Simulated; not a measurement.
**Unnamed-code run on GaP (R3m, 2 atoms in the cell): self-consistent single point**

Method: PBE (plane waves, PAW; the unnamed code).

This input was run:

Unnamed-code input:
```yaml
crystal:
  lattice:
    - [0.000000, 2.733175, 2.733175]
    - [2.733175, 0.000000, 2.733175]
    - [2.733175, 2.733175, 0.000000]
  atoms:
    - { symbol: Ga, position: [0.005281, 0.005281, 0.005281] }
    - { symbol: P, position: [0.250000, 0.250000, 0.250000] }
basis:
  ecutwfc: 420.0
kpoints:
  mp_grid: { grid: [8, 8, 8] }
hamiltonian:
  xc: pbe
  pseudopotentials: { kind: paw }
scf:
  occupations: { method: fermi_dirac, width: 0.02 }
output:
  forces: true
  eigenvalues: true
  stress: true
```

Log, with long lists cut:

```
WARN dft: RAYON_NUM_THREADS=1 ignored (pool sized by the plan → 1); use --threads N
Pseudopotentials: kind: paw
Pseudopotential: Ga, paw, valence charge 13
Pseudopotential: P, paw, valence charge 5
Crystal: 2 atoms, lattice volume = 40.835 Å³
Basis set: ecut = 420 eV, 821 PW (Γ), exchange–correlation on 54×54×54 points (8 copies of the dense FFT grid, shifted against one another)
Bands: 13, of which v1, the nominal top of the filled ones, is band 9 counted from 1 (8 counted from 0)
Symmetry: 6 space group operations
Space group: R3m (ITA 160), of the structure as read, at distance tolerance 3.4e-5 Å
k-points: 65 of 512 (time reversal used)
Initial density: superposition of atomic densities (neutral atoms: chi_scale 0, normalization atom), corrected by the library's trained network
Initial wavefunctions: pseudopotential atomic-orbital guess
Eigensolver: davidson
Functional: x = pbe(κ = 0.804, μ = 0.2195149727645171), c = pbe(β = 0.06672455060314922)
SCF iter   1: F=—  HF=-4539.540534 eV  |F-HF|=—  |Δ(HF+E_count)|=         —  Δρ=1.55e-3  dr2=1.33e-3  ethr=1.77e-3  ⟨swp⟩=6.6  Hψ=5749  notcnv=0
all-band conjugate gradients solve this SCF's bands
preconditioner: auto → none
SCF iter   2: F=—  HF=-4539.539653 eV  |F-HF|=—  |Δ(HF+E_count)|=   8.81e-4  Δρ=1.24e-3  dr2=4.34e-4  ethr=7.39e-6  ⟨swp⟩=2.6  Hψ=2262  notcnv=0
SCF iter   3: F=—  HF=-4539.539470 eV  |F-HF|=—  |Δ(HF+E_count)|=   1.82e-4  Δρ=4.00e-4  dr2=5.26e-5  ethr=2.41e-6  ⟨swp⟩=2.0  Hψ=1651  notcnv=0
SCF iter   4: F=—  HF=-4539.539515 eV  |F-HF|=—  |Δ(HF+E_count)|=   4.48e-5  Δρ=1.15e-4  dr2=3.68e-6  ethr=2.92e-7  ⟨swp⟩=2.0  Hψ=1435  notcnv=0
SCF iter   5: F=—  HF=-4539.539516 eV  |F-HF|=—  |Δ(HF+E_count)|=   1.29e-6  Δρ=3.19e-5  dr2=4.05e-7  ethr=2.05e-8  ⟨swp⟩=2.0  Hψ=1432  notcnv=0
SCF iter   6: F=-4539.539517 eV  HF=-4539.539517 eV  |F-HF|=2.81e-8  |Δ(HF+E_count)|=   4.34e-7  Δρ=9.47e-6  dr2=2.32e-8  ethr=5.56e-10  ⟨swp⟩=7.0  Hψ=4532  notcnv=0
SCF 1 converged in 6 iterations: F = -4539.539517 eV  dr2 = 2.32e-8
SCF converged after 6 iterations
Free energy (F): -4539.539517 eV
Harris-Foulkes:  -4539.539517 eV  (|F-HF|=2.81e-8)
Internal energy: -4539.539517 eV  (E = F + TS)
E sigma→0 (E₀):  -4539.539517 eV
Fermi energy:    7.816319 eV
--- Per-component energies (eV) ---
  E_band       = -59.886043
  E_kinetic    = 186.058730
  E_local      = -2206.469809  (includes V_loc(G=0)·N_el)
  E_nonlocal   = 458.829496
  E_hartree    = 1019.811795
  E_xc         = -130.655248
  E_vxc        = -118.863837  (∫ρ·V_xc dr)
  E_paw        = -2558.403364  (= ΣΔE_a)
  E_vpaw       = -419.058041  (= ΣTr[D̂ρ^β])
  E_aug_tail   = -0.000107  (compensation charges beyond the density's cutoff)
  E_ewald      = -1308.711009
  E_smearing   = -0.000000  (= −TS)
  E_closure    = -0.000000  (closes the sum)
  Σ components = -4539.539517   (vs F -4539.539517, Δ=0.00e0)
--- Forces (eV/Å), atoms counted from 1 ---
  atom   1  Ga    -0.31085856    -0.31085856    -0.31085856
  atom   2  P      0.31086165     0.31086165     0.31086165
  max |Σ_I F_I| component: 3.09e-6 eV/Å
--- Stress (GPa, compression-positive) ---
        1.844799       0.930551       0.930551
        0.930551       1.844799       0.930551
        0.930551       0.930551       1.844799
  P = ⅓ Tr σ = 1.8448 GPa (18.448 kbar)
  The stress holds the Pulay correction. Without it, at fixed plane waves, as pw.x and ABINIT print it: P = 1.8050 GPa
--- Band table (eV; the first three rows and the last of 65) ---
  k-point 0: bands = ["-7.5576", "-7.5423", "-7.5423", "-7.4495", "-7.4495", "-5.4507", "6.7973", "7.0620", "7.0620", "8.7320", "10.8127", "10.8127", "10.9739"]
  k-point 1: bands = ["-7.5626", "-7.5459", "-7.5382", "-7.4495", "-7.4494", "-5.2515", "5.3905", "6.6132", "6.8415", "9.3592", "11.1287", "11.2762", "11.4514"]
  k-point 2: bands = ["-7.5899", "-7.5379", "-7.5294", "-7.4483", "-7.4479", "-4.6884", "3.1649", "6.1902", "6.4260", "9.0696", "11.5591", "11.8357", "13.2864"]
  k-point 64: bands = ["-7.6311", "-7.5163", "-7.5163", "-7.4425", "-7.4425", "-3.3503", "0.2039", "5.8912", "5.8912", "8.7229", "11.7668", "11.7668", "15.3047"]
```

The run converged in 6 iterations.

The starting cell has typed, rounded lattice constants, without a prior relaxation at this level. Its lattice was rescaled by up to half a per cent. One atom was moved a little off its site on purpose. The unnamed code's pressure includes its estimate of the finite-basis (Pulay) stress.
